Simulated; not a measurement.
Starting structure for H on the 1x1 (0001) surface of hexagonal La2O3 (cut with top plane O), one in a 2x2 cell, started at the site 'top O'.

Host crystal: hexagonal La2O3, with a band gap (PBE, scalar-relativistic without spin-orbit coupling).

```yaml
crystal:
  lattice:
    - [7.88132, 0.00000, 0.00000]
    - [-3.94066, 6.82542, 0.00000]
    - [0.00000, 0.00000, 30.00000]
  atoms:
    - { symbol: O, position: [0.33333, 0.16667, 0.32544] }
    - { symbol: O, position: [0.33333, 0.66667, 0.32544] }
    - { symbol: O, position: [0.83333, 0.16667, 0.32544] }
    - { symbol: O, position: [0.83333, 0.66667, 0.32544] }
    - { symbol: La, position: [0.16667, 0.33333, 0.34602] }
    - { symbol: La, position: [0.16667, 0.83333, 0.34602] }
    - { symbol: La, position: [0.66667, 0.33333, 0.34602] }
    - { symbol: La, position: [0.66667, 0.83333, 0.34602] }
    - { symbol: O, position: [0.00000, 0.00000, 0.39723] }
    - { symbol: O, position: [0.00000, 0.50000, 0.39723] }
    - { symbol: O, position: [0.50000, 0.00000, 0.39723] }
    - { symbol: O, position: [0.50000, 0.50000, 0.39723] }
    - { symbol: La, position: [0.33333, 0.16667, 0.44785] }
    - { symbol: La, position: [0.33333, 0.66667, 0.44785] }
    - { symbol: La, position: [0.83333, 0.16667, 0.44785] }
    - { symbol: La, position: [0.83333, 0.66667, 0.44785] }
    - { symbol: O, position: [0.16667, 0.33333, 0.47005] }
    - { symbol: O, position: [0.16667, 0.83333, 0.47005] }
    - { symbol: O, position: [0.66667, 0.33333, 0.47005] }
    - { symbol: O, position: [0.66667, 0.83333, 0.47005] }
    - { symbol: O, position: [0.33333, 0.16667, 0.52995] }
    - { symbol: O, position: [0.33333, 0.66667, 0.52995] }
    - { symbol: O, position: [0.83333, 0.16667, 0.52995] }
    - { symbol: O, position: [0.83333, 0.66667, 0.52995] }
    - { symbol: La, position: [0.16667, 0.33333, 0.55215] }
    - { symbol: La, position: [0.16667, 0.83333, 0.55215] }
    - { symbol: La, position: [0.66667, 0.33333, 0.55215] }
    - { symbol: La, position: [0.66667, 0.83333, 0.55215] }
    - { symbol: O, position: [0.00000, 0.00000, 0.60277] }
    - { symbol: O, position: [0.00000, 0.50000, 0.60277] }
    - { symbol: O, position: [0.50000, 0.00000, 0.60277] }
    - { symbol: O, position: [0.50000, 0.50000, 0.60277] }
    - { symbol: La, position: [0.33333, 0.16667, 0.65398] }
    - { symbol: La, position: [0.33333, 0.66667, 0.65398] }
    - { symbol: La, position: [0.83333, 0.16667, 0.65398] }
    - { symbol: La, position: [0.83333, 0.66667, 0.65398] }
    - { symbol: O, position: [0.16667, 0.33333, 0.67456] }
    - { symbol: O, position: [0.16667, 0.83333, 0.67456] }
    - { symbol: O, position: [0.66667, 0.33333, 0.67456] }
    - { symbol: O, position: [0.66667, 0.83333, 0.67456] }
    - { symbol: H, position: [0.16667, 0.33333, 0.70723] }
```

All values below come from PBE (plane waves to 420 eV, PAW).

Set-up: 41 atoms, 10.5 Å thick at the start under the adsorbate (thin: gaps and levels are the slab's own); mesh 3x3x1; 0.01 eV smearing; dipole correction on; 20 atoms held, the rest relaxed; held to the start's symmetry, so lower structures may exist; spin-polarised, no spin-orbit, no U, no dispersion correction. Held atoms (counted from 1): 1, 2, 3, 4, 5, 6, 7, 8, 9, 10, 11, 12, 13, 14, 15, 16, 17, 18, 19, 20.

Q: Which atoms move most when this structure relaxes, how far, and what energy is gained?

A: the energy falls by 0.70 eV. The run ends with a moment of 0.8 μB a cell. At the end it is bonded to O. In PBE it is, or lies within 0.03 eV of, the lowest of the starts that converged. Moves over a fifth of the largest (Å, atoms counted from 1):

```
atom    Δx    Δy    Δz
----  ----  ----  ----
O37   0.00  0.00  0.54
H41   0.00  0.00  0.53
```

Path of the relaxation:

| step | E − E_final (eV) | largest force component (eV/Å) |
|---|---|---|
| 1 | 0.697 | 1.860 |
| 2 | 0.492 | 1.839 |
| 3 | 0.155 | 1.369 |
| 4 | 0.043 | 0.762 |
| 5 | 0.020 | 0.472 |
| 7 | 0.003 | 0.191 |
| 8 | 0.001 | 0.055 |
| 9 | 0.000 | 0.010 |
